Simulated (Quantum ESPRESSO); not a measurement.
A self-consistent single point of HfF₄ (C2/c, 30 atoms in the cell) with Quantum ESPRESSO

Method: LDA (PZ), GBRV 1.5 ultrasoft (LDA) pseudopotentials (plane waves; Quantum ESPRESSO 7.5).

Input:

```fortran
&control
 calculation = 'scf'
 prefix = 'scf'
 outdir = './tmp'
 pseudo_dir = './'
 tprnfor = .true.
 tstress = .true.
/
&system
 ibrav = 0
 nat = 30
 ntyp = 2
 ecutwfc = 40
 ecutrho = 320
 occupations = 'fixed'
 nbnd = 128
/
&electrons
 conv_thr = 1.0d-10
 mixing_beta = 0.3
/
ATOMIC_SPECIES
Hf   178.4900  hf_lda_v1.uspp.F.UPF
F     18.9984  f_lda_v1.4.uspp.F.UPF
CELL_PARAMETERS angstrom
   5.8388600000    -4.9256250000     0.0000000000
   5.8388600000     4.9256250000     0.0000000000
  -4.5003600000     0.0000000000     6.1626050000
ATOMIC_POSITIONS crystal
Hf    0.7858700000    0.2141300000    0.7500000000
Hf    0.2141300000    0.7858700000    0.2500000000
Hf    0.6342400000    0.7768600000    0.8335300000
Hf    0.3657600000    0.2231400000    0.1664700000
Hf    0.2231400000    0.3657600000    0.6664700000
Hf    0.7768600000    0.6342400000    0.3335300000
F     0.7419400000    0.6828000000    0.6066400000
F     0.2580600000    0.3172000000    0.3933600000
F     0.3172000000    0.2580600000    0.8933600000
F     0.6828000000    0.7419400000    0.1066400000
F     0.5985200000    0.1831400000    0.4246700000
F     0.4014800000    0.8168600000    0.5753300000
F     0.8168600000    0.4014800000    0.0753300000
F     0.1831400000    0.5985200000    0.9246700000
F     0.6067000000    0.3933000000    0.2500000000
F     0.3933000000    0.6067000000    0.7500000000
F     0.4979300000    0.7393900000    0.2830900000
F     0.5020700000    0.2606100000    0.7169100000
F     0.2606100000    0.5020700000    0.2169100000
F     0.7393900000    0.4979300000    0.7830900000
F     0.2763600000    0.9697000000    0.1496000000
F     0.7236400000    0.0303000000    0.8504000000
F     0.0303000000    0.7236400000    0.3504000000
F     0.9697000000    0.2763600000    0.6496000000
F     0.5000000000    0.0000000000    0.0000000000
F     0.0000000000    0.5000000000    0.5000000000
F     0.9368600000    0.8287600000    0.0443100000
F     0.0631400000    0.1712400000    0.9556900000
F     0.1712400000    0.0631400000    0.4556900000
F     0.8287600000    0.9368600000    0.5443100000
K_POINTS automatic
2 2 3  1 1 1
```

The program printed (abridged):

```
     Message from routine setup:
     using ibrav=0 with symmetry is DISCOURAGED, use correct ibrav instead
     G-vector sticks info
     --------------------
     sticks:   dense  smooth     PW     G-vecs:    dense   smooth      PW
     Sum        5231    2621    729               231061    81711   11813

     bravais-lattice index     =            0
     lattice parameter (alat)  =      14.4356  a.u.
     unit-cell volume          =    2392.1055 (a.u.)^3
     number of atoms/cell      =           30
     number of atomic types    =            2
     number of electrons       =       240.00
     number of Kohn-Sham states=          128
     kinetic-energy cutoff     =      40.0000  Ry
     charge density cutoff     =     320.0000  Ry
     scf convergence threshold =      1.0E-10
     mixing beta               =       0.3000
     number of iterations used =            8  plain     mixing
     Exchange-correlation=  SLA  PZ   NOGX NOGC
                           (   1   1   0   0   0   0   0)

     crystal axes: (cart. coord. in units of alat)
               a(1) = (   0.764350  -0.644801   0.000000 )
               a(2) = (   0.764350   0.644801   0.000000 )
               a(3) = (  -0.589131   0.000000   0.806731 )

     reciprocal axes: (cart. coord. in units 2 pi/alat)
               b(1) = (  0.654150 -0.775433  0.477706 )
               b(2) = (  0.654150  0.775433  0.477706 )
               b(3) = ( -0.000000  0.000000  1.239571 )

     ./hf_lda_v1.uspp.F.UPF
     Pseudo is Ultrasoft + core correction, Zval = 12.0
     Using radial grid of  921 points,  8 beta functions with:
     Q(r) pseudized with  6 coefficients,  rinner =    1.200   1.200   1.200
                                                       1.200   1.200   1.200
                                                       1.200

     ./f_lda_v1.4.uspp.F.UPF
     Pseudo is Ultrasoft, Zval =  7.0
   [... lines left out ...]
         6        Hf     tau(   6) = (   0.8820821  -0.0919615   0.2690690  )
   [... 19 lines left out ...]
        26        F      tau(  26) = (   0.0876098   0.3224006   0.4033655  )
        27        F      tau(  27) = (   1.3234480  -0.0697030   0.0357463  )
        28        F      tau(  28) = (  -0.3838779   0.0697030   0.7709848  )
        29        F      tau(  29) = (  -0.0893125  -0.0697030   0.3676193  )
        30        F      tau(  30) = (   1.0288826   0.0697030   0.4391118  )

     number of k points=     5
                       cart. coord. in units 2pi/alat
        k(    1) = (   0.3270751   0.0000000   0.4454479), wk =   0.3333333
        k(    2) = (   0.3270751   0.0000000  -0.3809324), wk =   0.3333333
        k(    3) = (   0.3270751   0.0000000   0.0322578), wk =   0.3333333
        k(    4) = (   0.0000000  -0.3877165   0.2065951), wk =   0.6666667
        k(    5) = (   0.0000000  -0.3877165  -0.6197853), wk =   0.3333333

     Dense  grid:   231061 G-vectors     FFT dimensions: (  90,  90,  90)

     Smooth grid:    81711 G-vectors     FFT dimensions: (  60,  60,  60)

     Initial potential from superposition of free atoms

     starting charge     228.0000, renormalised to     240.0000

     negative rho (up, down):  6.789E-01 0.000E+00
     Self-consistent Calculation

     iteration #  1     ecut=    40.00 Ry     beta= 0.30
     Davidson diagonalization with overlap
     ethr =  1.00E-02,  avg # of iterations =  2.8

     negative rho (up, down):  6.743E-01 0.000E+00

     total energy              =   -2121.94483717 Ry
     estimated scf accuracy    <       3.11987260 Ry

     iteration #  2     ecut=    40.00 Ry     beta= 0.30
     Davidson diagonalization with overlap
     ethr =  1.30E-03,  avg # of iterations =  1.2

     negative rho (up, down):  6.762E-01 0.000E+00

     total energy              =   -2121.19200918 Ry
     estimated scf accuracy    <       1.09846060 Ry

     iteration #  3     ecut=    40.00 Ry     beta= 0.30
     Davidson diagonalization with overlap
     ethr =  4.58E-04,  avg # of iterations =  7.4

     negative rho (up, down):  6.762E-01 0.000E+00

     total energy              =   -2121.54649191 Ry
     estimated scf accuracy    <       0.11275188 Ry

   [... 23 blocks of this kind left out ...]

     iteration # 27     ecut=    40.00 Ry     beta= 0.30
     Davidson diagonalization with overlap
     ethr =  2.89E-12,  avg # of iterations =  2.6

     negative rho (up, down):  6.919E-01 0.000E+00

     total energy              =   -2121.50344367 Ry
     estimated scf accuracy    <          7.6E-10 Ry

     iteration # 28     ecut=    40.00 Ry     beta= 0.30
     Davidson diagonalization with overlap
     ethr =  3.15E-13,  avg # of iterations =  4.0

     negative rho (up, down):  6.919E-01 0.000E+00
     End of self-consistent calculation

          k = 0.3271 0.0000 0.4454 ( 10219 PWs)   bands (ev):

   -55.7259 -55.7259 -55.6977 -55.6971 -55.6967 -55.6959 -24.7644 -24.7111
   -24.7084 -24.6878 -24.6749 -24.6346 -24.6169 -24.5579 -24.5326 -24.5281
   -24.5160 -24.5120 -24.4943 -24.4778 -24.4583 -24.4435 -24.4425 -24.4266
   -17.0350 -16.7242 -16.7002 -16.4524 -16.4215 -16.2506 -16.1232 -16.0742
   -16.0056 -15.9631 -15.9450 -15.8751 -15.8745 -15.8532 -15.8066 -15.7860
   -15.7461 -15.7421 -15.7356 -15.6848 -15.6321 -15.6143 -15.6057 -15.5923
    -1.2837  -0.8772  -0.7342  -0.7223  -0.5514  -0.3088  -0.1903  -0.1553
    -0.1493  -0.0344   0.0715   0.1808   0.2145   0.2289   0.2927   0.3654
     0.4716   0.5274   0.5936   0.6402   0.7397   0.7596   0.8173   0.8729
     0.9356   0.9422   1.0096   1.1537   1.2359   1.3247   1.3758   1.3841
     1.5811   1.6400   1.6403   1.7097   1.9701   1.9779   2.1046   2.1109
     2.1618   2.2744   2.3512   2.4483   2.5037   2.5270   2.5384   2.6406
     2.7232   2.8202   2.8687   3.0119   3.0612   3.0805   3.1055   3.1236
     3.1743   3.2041   3.2895   3.2935   3.3604   3.4274   3.4352   3.4867
     3.5421   3.5488   3.6081   3.6251   3.7431   3.7874   3.8001   3.9625
     9.8568  10.2781  10.5133  10.6872  10.7634  10.8321  11.6047  11.7343

          k = 0.3271 0.0000-0.3809 ( 10191 PWs)   bands (ev):

   -55.7260 -55.7259 -55.6973 -55.6970 -55.6967 -55.6963 -24.7490 -24.7402
   -24.6933 -24.6653 -24.6406 -24.6282 -24.6141 -24.6113 -24.5519 -24.5460
   -24.5339 -24.4957 -24.4874 -24.4849 -24.4634 -24.4521 -24.4235 -24.4074
   -16.9606 -16.7437 -16.5926 -16.5724 -16.4676 -16.2330 -16.1676 -16.1325
   -16.0071 -15.9465 -15.9268 -15.9141 -15.8548 -15.8527 -15.8158 -15.7978
   -15.7731 -15.7646 -15.6697 -15.6473 -15.6184 -15.6067 -15.5916 -15.5854
    -1.1073  -1.0014  -0.8271  -0.6614  -0.3598  -0.3190  -0.1993  -0.1002
    -0.0839  -0.0796  -0.0145   0.1528   0.1773   0.2309   0.3143   0.3575
     0.3941   0.4414   0.5333   0.6952   0.7624   0.7959   0.8416   0.8862
     0.9275   0.9969   1.0817   1.1106   1.2174   1.2880   1.3721   1.4308
   [... lines left out ...]
     highest occupied, lowest unoccupied level (ev):     3.9710    9.5536
!    total energy              =   -2121.50344367 Ry
   [... lines left out ...]

     negative rho (up, down):  6.919E-01 0.000E+00

     Forces acting on atoms (cartesian axes, Ry/au):

     atom    1 type  1   force =     0.00000000    0.00253805    0.00000000
     atom    2 type  1   force =     0.00000000   -0.00253805    0.00000000
     atom    3 type  1   force =    -0.00021483   -0.00150596   -0.00024827
     atom    4 type  1   force =     0.00021483    0.00150596    0.00024827
     atom    5 type  1   force =     0.00021483   -0.00150596    0.00024827
     atom    6 type  1   force =    -0.00021483    0.00150596   -0.00024827
   [... 19 lines left out ...]
     atom   26 type  2   force =     0.00000000    0.00000000   -0.00000000
     atom   27 type  2   force =    -0.00342649   -0.00188619   -0.00018071
     atom   28 type  2   force =     0.00342649    0.00188619    0.00018071
     atom   29 type  2   force =     0.00342649   -0.00188619    0.00018071
     atom   30 type  2   force =    -0.00342649    0.00188619   -0.00018071

     Total force =     0.017258     Total SCF correction =     0.000007

     negative rho (up, down):  6.919E-01 0.000E+00
          total   stress  (Ry/bohr**3)                   (kbar)     P=      -55.32
  -0.00038218   0.00000000   0.00002694          -56.22        0.00        3.96
  -0.00000000  -0.00038872   0.00000000           -0.00      -57.18        0.00
   0.00002694   0.00000000  -0.00035720            3.96        0.00      -52.55

   JOB DONE.
```

The run converged in 28 iterations.

The starting cell comes from a database of computed structures (which also holds hypothetical and non-ambient phases and stackings), without a prior relaxation at this level. Spin-orbit coupling is off. With a pressure of about -6 GPa the cell is away from its equilibrium volume at this level. The shifted mesh does not hold Γ, so a gap read on it misses any band edge there.

Cost on one core of a shared machine: roughly 10 min.
